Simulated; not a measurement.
Start from KZnF₃ in the cubic perovskite structure (space group Pm-3m, No. 221).

```yaml
crystal:
  lattice:
    - [4.12746, 0.00000, 0.00000]
    - [0.00000, 4.12746, 0.00000]
    - [0.00000, 0.00000, 4.12746]
  atoms:
    - { symbol: K, position: [0.00000, 0.00000, 0.00000] }
    - { symbol: Zn, position: [0.50000, 0.50000, 0.50000] }
    - { symbol: F, position: [0.50000, 0.00000, 0.50000] }
    - { symbol: F, position: [0.00000, 0.50000, 0.50000] }
    - { symbol: F, position: [0.50000, 0.50000, 0.00000] }
```

Cartesian axes are those of the cell as printed.

The values are results of PBE/PAW, spin-orbit coupling left out, not measurements.

One thing is altered: biaxial strain +2.40 %, plane normal [001], relaxed out of plane (Cartesian); in-plane vectors clamped, the third vector and the atoms free.

Q: How does this affect the energy relative to the base and hole mass?

A: The energy increases by 5.8 meV/atom; the hole mass comes out as 0.60 mₑ out of plane, 2.1 mₑ in plane (at R).

The levels and masses belong to the bands next to the band gap. Masses are band curvatures over ±0.01 Å⁻¹ around the edge. Whether these cells are dynamically stable was not tested. Many cubic perovskites are stable only at high temperature; tilts and polar distortions were not tested.
